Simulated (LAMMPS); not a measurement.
System: a symmetric tilt boundary about [001] in Al (fcc), boundary plane (13 5 0) of one grain on (13 -5 0) of the other.

All values are model results, not measurements: classical force field (static), pair style eam/fs, file Al_mm.eam.fs (LAMMPS).

| Quantity | Result |
|---|---|
| boundary energy (lowest found) | 0.548 J/m² |
| excess volume | 0.43 Å |
| Σ | 97 |
| rotation about the axis | 42.08 ° |
| disorientation (full cubic symmetry) | 42.08 ° |
| largest excess energy of an atom | 0.28 eV |
| lattice constant at 0 K | 4.045 Å |
| cost | roughly 90 core-seconds |

Potential: file Al_mm.eam.fs of the LAMMPS distribution.
